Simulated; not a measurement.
Consider Sc-vacancy pair (Sc on one host Zr site, one O site vacant) in cubic BaZrO3, charge state +1. The step: a nearby O atom hops onto the vacant site (Sc-vacancy distance between ideal sites 2.11 → 4.73 Å); the atom moves 2.45 Å along (0.02, 0.40, 0.42) of the unit cell; the moving atom starts with neighbours Zr at 2.04, Zr at 2.33 Å and ends with Sc at 2.09; Zr at 2.10 Å. DFT values are from the program (plane-wave PAW, 420 eV unless said) in a cell of 60 host sites, spin-restricted, static, with no finite-size correction. The charge state is imposed; whether it is stable for some Fermi level was not computed. Forms of the defect that were not tried may lie lower. The start lies 0.038 eV above the lowest site run (PBE). The order of the sites in energy changes with the mesh. For the PBE band: the saddle point's order was not checked.

```tsv
Level	Forward barrier (eV)	Cost of the band or of the saddle's single point
CHGNet universal potential (has no charge state), its own band	0.82	-
PBE, the Γ point alone, band relaxed	0.56	around 15 core-minutes (rough)
PBE, a 2×2×2 k-point mesh shifted by half a step, same geometries	0.50	around 90 core-seconds (rough)
r2SCAN at 500 eV, the Γ point alone, same geometries	___	about 40 core-seconds (a rough figure)
```

Task: Some entries are withheld; supply them.

Result: 
- r2SCAN at 500 eV, the Γ point alone, same geometries, Forward barrier (eV): 0.67

The program is a quantum-chemistry and plane-wave code.
